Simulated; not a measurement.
Start of a relaxation of (BAs)6/(InN)6 zinc blende (001) superlattice on InN (InN held in this type, which need not be the stable form):

```xyz
24
Lattice="3.5702 0.0000 0.0000 0.0000 3.5702 0.0000 0.0000 0.0000 29.0680" Properties=species:S:1:pos:R:3 pbc="T T T"
B      0.0000     0.0000     0.0000
As     1.7851     0.0000     1.1602
B      1.7851     1.7851     2.3204
As     0.0000     1.7851     3.4805
B      0.0000     0.0000     4.6407
As     1.7851     0.0000     5.8009
B      1.7851     1.7851     6.9611
As     0.0000     1.7851     8.1212
B      0.0000     0.0000     9.2814
As     1.7851     0.0000    10.4416
B      1.7851     1.7851    11.6018
As     0.0000     1.7851    12.7620
In     0.0000     0.0000    13.9731
N      1.7851     0.0000    15.2353
In     1.7851     1.7851    16.4974
N      0.0000     1.7851    17.7596
In     0.0000     0.0000    19.0217
N      1.7851     0.0000    20.2839
In     1.7851     1.7851    21.5460
N      0.0000     1.7851    22.8082
In     0.0000     0.0000    24.0703
N      1.7851     0.0000    25.3325
In     1.7851     1.7851    26.5946
N      0.0000     1.7851    27.8568
```

These are PBE (plane waves to 420 eV, PAW) values and carry that method's errors. Spin–orbit coupling is left out. Its k-point mesh 9×9×1, Fermi–Dirac width 0.01 eV.

Held fixed: cell quantities a, b, angles; free forces relaxed under 0.02 eV/Å.

Task: What does it relax into, and how much energy is released?

Result: The energy falls by 3.395 eV, and the end has space group Pmm2, which the start had and the run cannot lower.

```xyz
24
Lattice="3.5702 0.0000 0.0000 0.0000 3.5702 0.0000 0.0000 0.0000 29.4833" Properties=species:S:1:pos:R:3 pbc="T T T"
B      0.0000     0.0000    -0.2274
As     1.7851     0.0000     0.9027
B      1.7851     1.7851     2.0653
As     0.0000     1.7851     3.2371
B      0.0000     0.0000     4.4101
As     1.7851     0.0000     5.5821
B      1.7851     1.7851     6.7559
As     0.0000     1.7851     7.9284
B      0.0000     0.0000     9.1051
As     1.7851     0.0000    10.2786
B      1.7851     1.7851    11.4710
As     0.0000     1.7851    12.6113
In     0.0000     0.0000    14.5616
N      1.7851     0.0000    15.7870
In     1.7851     1.7851    17.1027
N      0.0000     1.7851    18.3324
In     0.0000     0.0000    19.6259
N      1.7851     0.0000    20.8723
In     1.7851     1.7851    22.1469
N      0.0000     1.7851    23.4056
In     0.0000     0.0000    24.6687
N      1.7851     0.0000    25.9351
In     1.7851     1.7851    27.1915
N      0.0000     1.7851    28.4811
```
